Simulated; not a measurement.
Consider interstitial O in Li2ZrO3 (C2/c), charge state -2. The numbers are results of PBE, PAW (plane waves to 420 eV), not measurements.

Settings: 96 host sites, the relaxed PBE lattice, the Γ point alone, smearing 0.01 eV, spin-restricted, no image-charge correction. Energies are static. The charge state is imposed; whether it is stable for some Fermi level was not computed. Sites that were not tried may lie lower. The start lies 0.12 eV above the lowest site run (PBE).

Barriers: single points on a 2×2×2 k-point mesh shifted by half a step at the bands' geometries.

Relaxed starting cell (atoms counted from 1):

```
CELL_PARAMETERS angstrom
     10.90742     0.00000    -0.07638
      0.00000     9.07477     0.00000
     -4.14565     0.00000    10.08881
ATOMIC_POSITIONS crystal
  Li 0.25863 0.75839 0.12246
  Li 0.25281 0.74355 0.63160
  Li 0.75340 0.75450 0.12456
  Li 0.72389 0.76730 0.62214
  Li 0.25443 0.22126 0.36485
  Li 0.24240 0.23271 0.88681
  Li 0.75372 0.24350 0.37237
  Li 0.74992 0.23637 0.87665
  Li 0.26130 0.07184 0.11162
  Li 0.22759 0.05490 0.63523
  Li 0.74208 0.07770 0.12069
  Li 0.73739 0.07142 0.63853
  Li 0.23440 0.91323 0.37413
  Li 0.25988 0.91011 0.86316
  Li 0.76133 0.92080 0.35418
  Li 0.72711 0.93057 0.88636
  Zr 0.24829 0.41733 0.13213
  Zr 0.27243 0.37405 0.63984
  Zr 0.75572 0.40602 0.12104
  Zr 0.75170 0.41223 0.62581
  Zr 0.24535 0.58947 0.38732
  Zr 0.25574 0.57346 0.87162
  Zr 0.74840 0.58771 0.37033
  Zr 0.74456 0.60267 0.86999
  O  0.12812 0.24838 0.99936
  O  0.11685 0.24787 0.50447
  O  0.63733 0.24772 0.99611
  O  0.61989 0.25214 0.50174
  O  0.11863 0.74982 0.25566
  O  0.12526 0.74391 0.74979
  O  0.63166 0.74729 0.24001
  O  0.61765 0.75564 0.74789
  O  0.37010 0.05335 0.44723
  O  0.38043 0.07295 0.98853
  O  0.88307 0.06891 0.48894
  O  0.88857 0.07767 0.99268
  O  0.11221 0.92136 0.00767
  O  0.11154 0.91986 0.50586
  O  0.61406 0.93331 0.99690
  O  0.60793 0.92732 0.51158
  O  0.10847 0.07583 0.25590
  O  0.11431 0.07118 0.75425
  O  0.62082 0.07351 0.25018
  O  0.61982 0.07435 0.75881
  O  0.39292 0.91824 0.23009
  O  0.38018 0.91503 0.75083
  O  0.88168 0.92417 0.24164
  O  0.88582 0.92288 0.74043
  Li 0.00393 0.25148 0.12863
  Li 0.00320 0.26281 0.62398
  Li 0.49505 0.27756 0.12690
  Li 0.51144 0.27523 0.61426
  Li 0.99476 0.74232 0.37192
  Li 0.01076 0.73289 0.87278
  Li 0.48903 0.74380 0.37551
  Li 0.49145 0.75601 0.86212
  Li 0.99181 0.57749 0.13804
  Li 0.02143 0.56393 0.60779
  Li 0.51472 0.58304 0.11326
  Li 0.48572 0.59465 0.63703
  Li 0.00872 0.41915 0.37668
  Li 0.98969 0.42690 0.88990
  Li 0.48977 0.42794 0.38858
  Li 0.51508 0.44441 0.87130
  Zr 0.99873 0.90932 0.12460
  Zr 0.99433 0.89930 0.62320
  Zr 0.50341 0.90806 0.11051
  Zr 0.47621 0.94031 0.61843
  Zr 0.99916 0.09036 0.37744
  Zr 0.00002 0.08831 0.87376
  Zr 0.50616 0.08398 0.36557
  Zr 0.48246 0.11813 0.85975
  O  0.37747 0.74888 0.99095
  O  0.36747 0.75310 0.50646
  O  0.86921 0.75239 0.00475
  O  0.87897 0.74580 0.48978
  O  0.37701 0.25077 0.24723
  O  0.37702 0.31104 0.83654
  O  0.87714 0.24957 0.25063
  O  0.87285 0.24986 0.75194
  O  0.13596 0.56338 0.50065
  O  0.13513 0.57421 0.98932
  O  0.63803 0.57858 0.48994
  O  0.63786 0.57737 0.99500
  O  0.37203 0.44681 0.03557
  O  0.37127 0.42696 0.51194
  O  0.86832 0.42935 0.00572
  O  0.86173 0.42030 0.50642
  O  0.35867 0.57992 0.26826
  O  0.36621 0.57993 0.75060
  O  0.86935 0.57315 0.25634
  O  0.86061 0.57719 0.75946
  O  0.13217 0.42259 0.24846
  O  0.13545 0.42044 0.73744
  O  0.64140 0.42142 0.23899
  O  0.63277 0.42857 0.74272
  O  0.37961 0.16963 0.65468
```
Cell charge -2.

End state 1 differs by these moves (Å; atoms that move under 0.25 Å are left out):

| atom | element | Δx | Δy | Δz |
|---|---|---|---|---|
| 4 | Li | 0.25 | -0.04 | 0.03 |
| 7 | Li | 0.27 | 0.08 | 0.12 |
| 13 | Li | 0.47 | 0.09 | -0.19 |
| 14 | Li | -0.36 | 0.07 | 0.26 |
| 18 | Zr | -0.38 | 0.07 | -0.41 |
| 26 | O | -0.82 | 0.67 | -0.27 |
| 29 | O | 0.24 | 0.04 | -0.13 |
| 33 | O | 0.24 | 0.08 | 0.29 |
| 50 | Li | -0.28 | 0.13 | -0.03 |
| 52 | Li | -0.33 | -0.22 | -0.04 |
| 57 | Li | 0.38 | 0.04 | -0.32 |
| 58 | Li | -0.52 | 0.10 | 0.29 |
| 61 | Li | 0.14 | 0.32 | -0.32 |
| 63 | Li | 0.25 | -0.08 | -0.25 |
| 64 | Li | -0.14 | -0.18 | -0.11 |
| 68 | Zr | 0.27 | -0.27 | 0.01 |
| 69 | Zr | 0.27 | 0.23 | 0.21 |
| 72 | Zr | 0.12 | -0.20 | 0.11 |
| 78 | O | 0.27 | -0.49 | -0.74 |
| 81 | O | 0.12 | 0.20 | -0.17 |
| 85 | O | 0.05 | -0.20 | -0.32 |
| 88 | O | -0.21 | 0.12 | 0.11 |
| 97 | O | -1.17 | 0.05 | -1.34 |

Question: What is the computed forward and backward barriers to end state 1 (PBE, PAW)?

Answer: forward 0.71 eV, backward 0.82 eV; at the saddle point atom 97 has neighbours Li at 1.82, Li at 1.96, Li at 2.03; O at 2.34; Zr at 1.93 Å. The saddle point's order was not checked.

End state 2 differs by these moves (Å; atoms that move under 0.25 Å are left out):

```csv
atom,element,Δx,Δy,Δz
4,Li,0.29,-0.03,-0.02
8,Li,-0.16,0.11,-0.16
9,Li,-0.29,0.03,0.18
10,Li,0.50,-0.09,-0.40
12,Li,0.26,0.07,-0.25
13,Li,0.39,0.04,-0.17
14,Li,-0.39,0.13,0.24
26,O,0.19,0.08,-0.19
27,O,-0.23,-0.05,0.17
33,O,-0.02,0.15,0.40
42,O,-0.26,-0.05,0.14
50,Li,0.27,-0.14,0.10
59,Li,-0.42,-0.01,0.26
60,Li,0.50,-0.17,-0.32
63,Li,0.30,-0.04,-0.20
64,Li,-0.40,0.10,0.32
68,Zr,0.29,-0.28,0.06
74,O,0.25,-0.08,-0.13
78,O,1.30,0.11,-0.67
85,O,0.03,-0.16,-0.26
96,O,0.28,0.07,-0.16
97,O,-1.38,0.07,0.74
```

Question: Predict the forward and backward barriers to end state 2 from PBE, PAW.

Answer: forward 0.73 eV, backward 0.84 eV; at the saddle point atom 97 has neighbours Li at 1.73; Zr at 2.05, Zr at 2.11 Å. The saddle point's order was not checked.
